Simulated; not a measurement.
Take ZnCu2SnS4 (space group I-4, No. 82; a = 5.317 Å, c = 10.643 Å) as the base. Axes: x, y, z lie along a, b, c of the conventional cell.

Level of theory: LDA, PAW, 420 eV (scalar-relativistic without spin-orbit coupling).

Perturbation: uniaxial strain ε_zz = −2.25 %, all other strain components held at zero; the atoms relax in the strained cell.

**Question.** Predict the stress tensor and what it implies for the stiffness.

**Answer.** Stress of the strained cell less that of the base (GPa, compression positive):
```
   1.81    0.00    0.00
   0.00    1.81    0.00
   0.00    0.00    2.68
```

Then −Δσ_ii/ε with ε = -0.0225 gives secant stiffness values (nonlinear terms included at this strain): C33 ≈ 119 GPa, C13 ≈ 80 GPa and C23 ≈ 80 GPa.

Whether these cells are dynamically stable was not tested. All final runs are without spin polarisation.
